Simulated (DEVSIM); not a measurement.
System: Cr/Ta2O5/p-In0.53Ga0.47As capacitor, at 300 K.

```tsv
layer (left to right)	material	thickness (nm)	Na (cm⁻³)
1	Ta2O5	7.80	-
2	In0.53Ga0.47As	1200	2.3e17
```

Metal gate on the left, work function 4.5 eV. Fixed charge at the semiconductor interface -1.3e11 cm⁻² (in units of +e); interface traps 1.1e12 cm⁻² eV⁻¹, uniform in energy, neutral level at 0.7 of the gap above the valence band.

The device is made up for the run: typed textbook-type constants, with dimensions and the other settings drawn at random. Values at 300 K; Nc and Nv go as T^1.5, mobilities as T to minus their exponent, the gap by Varshni's rule with the affinity fixed.

```
parameter         Ta2O5  In0.53Ga0.47As
----------------  -----  --------------
gap (eV)            4.4            0.74
affinity (eV)       3.3            4.51
permittivity         24            13.9
Nc (cm⁻³)             -          2.1e17
Nv (cm⁻³)             -          7.7e18
Varshni α (eV/K)      -         0.00035
Varshni β (K)         -             190
```

Model (solved in DEVSIM): 1D Poisson equation in equilibrium, Boltzmann statistics, complete ionisation; no quantum confinement or tunnelling. Metal contacts follow the ideal Schottky-Mott rule: no Fermi-level pinning, no interface dipoles.

The temperature was swept, all else fixed.

```json
[
 {"temperature (K)": "250", "flat-band voltage (V)": "-0.72", "minimum of the low-frequency capacitance (μF/cm²)": "0.331"},
 {"temperature (K)": "300", "flat-band voltage (V)": "-0.68", "minimum of the low-frequency capacitance (μF/cm²)": "0.340"},
 {"temperature (K)": "350", "flat-band voltage (V)": "-0.64", "minimum of the low-frequency capacitance (μF/cm²)": "0.351"},
 {"temperature (K)": "400", "flat-band voltage (V)": "-0.60", "minimum of the low-frequency capacitance (μF/cm²)": "0.363"},
 {"temperature (K)": "450", "flat-band voltage (V)": "-0.56", "minimum of the low-frequency capacitance (μF/cm²)": "0.379"},
 {"temperature (K)": "500", "flat-band voltage (V)": "-0.51", "minimum of the low-frequency capacitance (μF/cm²)": "0.399"}
]
```

From the first row to the last the flat-band voltage goes from -0.72 to -0.51. From the first row to the last the minimum of the low-frequency capacitance goes from 0.331 to 0.399.
